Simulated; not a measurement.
Take HfO$_{2}$ in the fluorite structure (space group Fm-3m, No. 225; a = 5.098 Å) as the base. Axes: x, y, z lie along the cube axes.

The values are results of Kohn–Sham DFT with the PBE functional, run with PAW and 420 eV plane waves, no SOC, not measurements.

Before the change:

| Property | Result |
|---|---|
| Pressure | 0.00 GPa |
| Electron mass | 1.2 mₑ along k, 0.74 mₑ across (at X) |

The change: the cell is stretched by 3.12 % along z with no lateral relaxation, atoms relaxed at fixed cell.

### Question
What does the calculation give for the pressure, electron mass and energy relative to the base after the change?

### Answer
The pressure (mean of the normal stresses, compression positive) goes from zero to -7.05 GPa; the electron mass changes from 1.2 mₑ along k, 0.74 mₑ across (at X) to 0.42 mₑ along z, 1.2 mₑ across (at Γ); the energy goes up by 18 meV/atom.

With Hf present, leaving out spin-orbit coupling can change the band edges. The levels and masses belong to the bands next to the band gap. The cells carry an imposed strain or load. Effective masses come from finite differences of ±0.01 Å⁻¹. Along k means along the line from Γ to the band edge. No phonon test of stability was made. This is not the structure that HfO2 has at room temperature and ambient pressure.
